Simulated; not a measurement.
**Response to strain in SnTe**

The reference is SnTe in the rock salt structure (space group Fm-3m, No. 225; a = 6.371 Å). Axes: x, y, z lie along the cube axes.

Strains are applied to the cell. Symmetry keeps the atoms at inversion centres in every row, so the polar off-centring that SnTe can show at low temperature is excluded; under biaxial strain the out-of-plane vector relaxes too; under stress the whole cell relaxes.

Method: r2SCAN (PAW; 500 eV plane waves; no SOC), earlier PAW set.

Notes on the quantities. energy relative to the base: free energy F. The runs use a Γ-centred 13×13×13 mesh, which misses the band edges at L, and 0.05 eV Fermi-Dirac smearing; where the gap is given as "small or zero", they don't settle whether a small gap remains.

```csv
variant,band gap,volume per atom,energy relative to the base,space group
base,0.13 eV,32.33 Å³,0 meV/atom,Fm-3m (No. 225)
"biaxial strain +1.55 %, plane normal [001], relaxed out of plane",0.20 eV,33.31 Å³,+5.9 meV/atom,I4/mmm (No. 139)
"biaxial strain −3.24 %, plane normal [111], relaxed out of plane",small or zero,31.23 Å³,+15 meV/atom,R-3m (No. 166)
isotropic strain +1.49 %,0.26 eV,33.79 Å³,+8.4 meV/atom,Fm-3m (No. 225)
isotropic strain +2.01 %,0.30 eV,34.32 Å³,+15 meV/atom,Fm-3m (No. 225)
uniaxial strain ε_yy = −2.32 %,small or zero,31.58 Å³,+7.5 meV/atom,I4/mmm (No. 139)
uniaxial strain ε_yy = −0.85 %,0.10 eV,32.05 Å³,+1.0 meV/atom,I4/mmm (No. 139)
uniaxial strain ε_yy = −0.13 %,0.13 eV,32.29 Å³,0.0 meV/atom,I4/mmm (No. 139)
"uniaxial stress, 1 GPa compression along z",0.10 eV,[?],[?],I4/mmm (No. 139)
tensor shear ε_xz = +1.43 %,small or zero,32.32 Å³,+1.5 meV/atom,Immm (No. 71)
```

### Question
Some entries are withheld; estimate them.

### Answer

- uniaxial stress, 1 GPa compression along z, volume per atom: 32.09 Å³
- uniaxial stress, 1 GPa compression along z, energy relative to the base: +0.8 meV/atom

Spin-orbit coupling, missing from these runs, matters for the gaps: SnTe's real gap at L is inverted, so both the size of the gap and the sign of its change with strain can differ from those in the table. Stability under load was not tested beyond the relaxation. All final runs are without spin polarisation. The zero or small gap of SnTe can change with the level of theory.
